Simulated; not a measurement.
# A computed series for GaP: response to strain

The reference is GaP in the zinc blende structure (space group F-43m, No. 216).

```
CELL_PARAMETERS angstrom
      0.00000     2.75299     2.75299
      2.75299     0.00000     2.75299
      2.75299     2.75299     0.00000
ATOMIC_POSITIONS crystal
  Ga 0.00000 0.00000 0.00000
  P  0.25000 0.25000 0.25000
```

Cartesian axes are those of the cell as printed.

Strains are applied to the cell and any free atomic positions relax; under biaxial strain the out-of-plane vector relaxes too.

Level of theory: PBE, scalar-relativistic without spin-orbit coupling.

Notes on the quantities. energy relative to the base: free energy F.

```json
[
 {"biaxial strain, plane normal [111], relaxed out of plane (%)": "-2.5", "energy relative to the base (meV/atom)": "15.7"},
 {"biaxial strain, plane normal [111], relaxed out of plane (%)": "-2.08", "energy relative to the base (meV/atom)": "10.8"},
 {"biaxial strain, plane normal [111], relaxed out of plane (%)": "-1.67", "energy relative to the base (meV/atom)": "6.9"},
 {"biaxial strain, plane normal [111], relaxed out of plane (%)": "-1.25", "energy relative to the base (meV/atom)": "3.8"},
 {"biaxial strain, plane normal [111], relaxed out of plane (%)": "-0.83", "energy relative to the base (meV/atom)": "1.7"},
 {"biaxial strain, plane normal [111], relaxed out of plane (%)": "-0.42", "energy relative to the base (meV/atom)": "?"},
 {"biaxial strain, plane normal [111], relaxed out of plane (%)": "0", "energy relative to the base (meV/atom)": "0.0"}
]
```

Q: Fit ΔE = Aε² + Bε³ (ε in %) to the rows shown and predict the withheld row.

A: Least squares on the printed values gives A = 2.39 and B = -0.048 meV/atom (largest residual 0.0 meV/atom); this predicts 0.4 meV/atom, and the run gives 0.4 meV/atom, in agreement.

Whether these cells are dynamically stable was not tested.
